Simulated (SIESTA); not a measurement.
A self-consistent single point of GaP (R3m, 2 atoms in the cell) with SIESTA.

Method: SIESTA 5.4.2 with GGA PBE, numerical atomic orbitals TZP, PseudoDojo PBE standard norm-conserving potentials (rewritten from UPF to PSML).

The change in words: lattice scaled by 0.98; kgrid.MonkhorstPack: 4 4 4 → 8 8 8. Reference geometry:
```
GaP
1.0
    0.00000     2.73318     2.73318
    2.73318     0.00000     2.73318
    2.73318     2.73318     0.00000
Ga P
1 1
Direct
  0.00528   0.00528   0.00528
  0.25000   0.25000   0.25000
```

Reference input (self-consistent single point, DFT, GGA PBE, numerical atomic orbitals TZP, PseudoDojo PBE standard norm-conserving potentials (rewritten from UPF to PSML)): XC.functional = GGA; XC.authors = PBE; potentials = PseudoDojo PBE standard; PAO.BasisSize = TZP; PAO.EnergyShift = 0.01 Ry; MeshCutoff = 400 Ry; kgrid.MonkhorstPack = 4 4 4; OccupationFunction = FD; ElectronicTemperature = 0.02 eV; MaxSCFIterations = 150; SCF.Mixer.Method = Pulay; SCF.Mixer.Weight = 0.1. This run's input differs from it in these lines:

```diff
@@ -12,5 +12,5 @@
 %block LatticeVectors
-     0.000000000    2.733175000    2.733175000
-     2.733175000    0.000000000    2.733175000
-     2.733175000    2.733175000    0.000000000
+     0.000000000    2.678512000    2.678512000
+     2.678512000    0.000000000    2.678512000
+     2.678512000    2.678512000    0.000000000
 %endblock LatticeVectors
@@ -18,4 +18,4 @@
 %block AtomicCoordinatesAndAtomicSpecies
-     0.028867794    0.028867794    0.028867794  1
-     1.366587500    1.366587500    1.366587500  2
+     0.028290444    0.028290444    0.028290444  1
+     1.339256000    1.339256000    1.339256000  2
 %endblock AtomicCoordinatesAndAtomicSpecies
@@ -28,5 +28,5 @@
 %block kgrid.MonkhorstPack
-    4   0   0  0.0
-    0   4   0  0.0
-    0   0   4  0.0
+    8   0   0  0.0
+    0   8   0  0.0
+    0   0   8  0.0
 %endblock kgrid.MonkhorstPack
```

Output (repeated stretches shortened):

```
        iscf     Eharris(eV)        E_KS(eV)     FreeEng(eV)     dDmax    Ef(eV) dHmax(eV)
   scf:    1    -2267.127254    -2268.789749    -2268.789749  1.719898 -3.842073  4.329369
   scf:    2    -2269.050547    -2268.923848    -2268.923848  0.028931 -3.812181  3.572211
   scf:    3    -2269.278613    -2269.160280    -2269.160280  0.108130 -3.300044  0.469351
   scf:    4    -2269.166821    -2269.164388    -2269.164388  0.031118 -3.821673  0.279517
   scf:    5    -2269.161412    -2269.163555    -2269.163555  0.017504 -3.406884  0.383696
   scf:    6    -2269.166490    -2269.165215    -2269.165215  0.015694 -3.649076  0.003306
   scf:    7    -2269.165193    -2269.165206    -2269.165206  0.000853 -3.670546  0.031295
   scf:    8    -2269.165222    -2269.165215    -2269.165215  0.000795 -3.650773  0.000266
   scf:    9    -2269.165215    -2269.165215    -2269.165215  0.000070 -3.650584  0.000320
   scf:   10    -2269.165215    -2269.165215    -2269.165215  0.000008 -3.650779  0.000007
SCF Convergence by DM+H criterion
max |DM_out - DM_in|         :     0.0000078837
max |H_out - H_in|      (eV) :     0.0000070049
SCF cycle converged after 10 iterations

Using DM_out to compute the final energy and forces

siesta: E_KS(eV) =            -2269.1652

siesta: E_KS - E_eggbox =     -2269.1652

siesta: Atomic forces (eV/Ang):
     1   -0.366169   -0.366169   -0.366169
     2    0.367539    0.367539    0.367539
   Tot    0.001369    0.001369    0.001370
   Max    0.367539
   Res    0.366854    sqrt( Sum f_i^2 / 3N )
   Max    0.367539    constrained

Stress tensor Voigt[x,y,z,yz,xz,xy] (kbar):      -71.97      -71.97      -71.97      -13.38      -13.38      -13.38
(Free)E + p*V (eV/cell)    -2267.4387
Target enthalpy (eV/cell)    -2269.1652

siesta: Program's energy decomposition (eV):
siesta: FreeEng =     -2269.165215

   [... lines left out ...]
siesta:    -0.044923   -0.008350   -0.008350
siesta:    -0.008350   -0.044923   -0.008350
siesta:    -0.008350   -0.008350   -0.044923

siesta: Cell volume =         38.433575 Ang**3

siesta: Pressure (static):
siesta:                Solid            Molecule  Units
siesta:           0.00048927          0.00035299  Ry/Bohr**3
siesta:           0.04492300          0.03240965  eV/Ang**3
siesta:          71.97457887         51.92598334  kBar
```

The run converged in 10 iterations. Against the reference run the free energy drops by 44.1 meV/atom, the pressure goes from 1.36 to 7.20 GPa, the largest force goes from 0.561 to 0.637 eV/Å and the gap on the mesh goes from 1.492 to 1.403 eV. These differences mix both changes. Compressing a cell that is already under positive pressure costs energy, so the drop in free energy comes from the denser k-mesh: the reference's 4 4 4 mesh isn't converged.

The starting cell has typed, rounded lattice constants, without a prior relaxation at this level. Its lattice was rescaled by up to half a per cent. One atom was moved a little off its site on purpose. For this run, on top of that: lattice scaled by 0.98. Values carry the incompleteness of an atom-centred basis. With a pressure of about 7 GPa the cell is away from its equilibrium volume at this level.

Cost on one core of a shared machine: roughly 40 s.
